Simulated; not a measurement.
The starting structures come from a database of crystals and need not be the phases stable at ambient conditions.

By LDA and PBEsol, the system below comes out a metal.

Input:

```xyz
1
Lattice="3.9801 0.0000 0.0000 1.8650 3.5161 0.0000 1.9901 1.1971 0.8195" Properties=species:S:1:pos:R:3 pbc="T T T"
Cu     0.0000     0.0000     0.0000
```

Space group of this cell: I4/mmm. It is a body-centred tetragonal form of copper close to bcc, not the stable fcc phase, so its (111) plane isn't the close-packed one of ordinary copper. The cell is taken as given; by PBEsol its mean pressure is -1.5 GPa.

The current runs along the normal of the first two printed vectors, the (111) plane. All runs by the program, plane waves and PAW, without spin-orbit coupling; the base is PBEsol.

| run | mean pressure (GPa) | G/A, both spins (10¹⁵ S/m²) |
|---|---|---|
| base | -1.5 | 1.20 |
| all lengths scaled by 0.98 | 9.7 | 1.25 |
| all lengths scaled by 1.02 | -9.6 | … |
| lda in place of pbesol | -7.9 | … |
| lengths across the current scaled by 0.98, ions clamped | 5.7 | 1.23 |
| lengths along the current scaled by 1.03, ions clamped | -5.7 | … |

Problem. Complete the blanks.

Solution. 
- all lengths scaled by 1.02, G/A, both spins (10¹⁵ S/m²): 1.16
- lda in place of pbesol, G/A, both spins (10¹⁵ S/m²): 1.21
- lengths along the current scaled by 1.03, ions clamped, G/A, both spins (10¹⁵ S/m²): 1.17
